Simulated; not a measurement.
**WSe2 (√12×√12) on MoS2 (√13×√13), twisted by 16.1° (MoS2 trigonal-prismatic (1H); WSe2 trigonal-prismatic (1H); layers strained to one cell)**

Calculation: PBE+D3(BJ) (plane waves to 420 eV, PAW). Scalar-relativistic, without spin–orbit coupling; the runs are not spin-polarised; with elements this heavy it can move edges by tenths of an eV. Its k-point mesh 3×3×1, Fermi–Dirac width 0.01 eV. A dipole correction is on.

gap between facing atomic planes: 3.22 Å
step of the vacuum level across the stack (top less bottom): -0.10 eV
in-plane strain of WSe2 against the same sheet relaxed alone: -0.1 %
interaction energy of the frozen layers: -27.9 meV/Å²
interaction energy without the D3 term at this geometry: +6.4 meV/Å²
PBE gap over the mesh and listed points off it: 1.01 eV
valence and conduction edges under the vacuum level of the lower face: 5.16 and 4.15 eV
valence and conduction offsets, upper less lower, from the shift of the potential inside the sheets: +0.77 and +0.63 eV
pair of offsets from the separate layers' vacuum levels: +0.87 and +0.73 eV
alignment: type II (staggered)

```
CELL_PARAMETERS angstrom
     11.37184     0.00000     0.00000
     -5.68592     9.84831     0.00000
      0.00000     0.00000    27.68000
ATOMIC_POSITIONS crystal
  S  0.17896 0.05096 0.32424
  S  0.25688 0.35817 0.32381
  S  0.33333 0.66667 0.32332
  S  0.40967 0.97490 0.32374
  S  0.48741 0.28206 0.32401
  S  0.56524 0.59033 0.32374
  S  0.64183 0.89872 0.32381
  S  0.71794 0.20535 0.32401
  S  0.79465 0.51259 0.32401
  S  0.87200 0.82104 0.32424
  S  0.94904 0.12800 0.32424
  S  0.02510 0.43476 0.32374
  S  0.10128 0.74312 0.32381
  Mo 0.12851 0.17943 0.38090
  Mo 0.20545 0.48674 0.38003
  Mo 0.28128 0.79455 0.38003
  Mo 0.35858 0.10279 0.38070
  Mo 0.43691 0.41094 0.38044
  Mo 0.51326 0.71872 0.38003
  Mo 0.58906 0.02597 0.38044
  Mo 0.66667 0.33333 0.38072
  Mo 0.74421 0.64142 0.38070
  Mo 0.82057 0.94908 0.38090
  Mo 0.89721 0.25579 0.38070
  Mo 0.97403 0.56309 0.38044
  Mo 0.05092 0.87149 0.38090
  S  0.17933 0.05089 0.43761
  S  0.25823 0.36006 0.43689
  S  0.33333 0.66667 0.43599
  S  0.40849 0.97349 0.43680
  S  0.48753 0.28272 0.43735
  S  0.56500 0.59151 0.43680
  S  0.63994 0.89818 0.43689
  S  0.71728 0.20481 0.43735
  S  0.79519 0.51247 0.43735
  S  0.87155 0.82067 0.43761
  S  0.94911 0.12845 0.43761
  S  0.02651 0.43500 0.43680
  S  0.10182 0.74177 0.43689
  Se 0.33333 0.66667 0.55516
  Se 0.50116 0.99991 0.55446
  Se 0.33302 0.16664 0.55415
  Se 0.49875 0.49884 0.55446
  Se 0.66691 0.83214 0.55457
  Se 0.66667 0.33333 0.55385
  Se 0.83362 0.66698 0.55415
  Se 0.00000 0.00000 0.55418
  Se 0.83336 0.16638 0.55415
  Se 0.00009 0.50125 0.55446
  Se 0.16786 0.83476 0.55457
  Se 0.16524 0.33309 0.55457
  W  0.33387 0.83396 0.61549
  W  0.50024 0.16686 0.61493
  W  0.33258 0.33277 0.61522
  W  0.50009 0.66613 0.61549
  W  0.66723 0.99981 0.61522
  W  0.66662 0.49976 0.61493
  W  0.83373 0.83322 0.61524
  W  0.99949 0.16627 0.61524
  W  0.83314 0.33338 0.61493
  W  0.00019 0.66742 0.61522
  W  0.16678 0.00051 0.61524
  W  0.16604 0.49991 0.61549
  Se 0.33333 0.66667 0.67636
  Se 0.50084 0.00074 0.67610
  Se 0.33373 0.16676 0.67604
  Se 0.49990 0.49916 0.67610
  Se 0.66703 0.83313 0.67622
  Se 0.66667 0.33333 0.67582
  Se 0.83303 0.66627 0.67604
  Se 0.00000 0.00000 0.67618
  Se 0.83324 0.16697 0.67604
  Se 0.99926 0.50010 0.67610
  Se 0.16687 0.83389 0.67622
  Se 0.16611 0.33297 0.67622
```
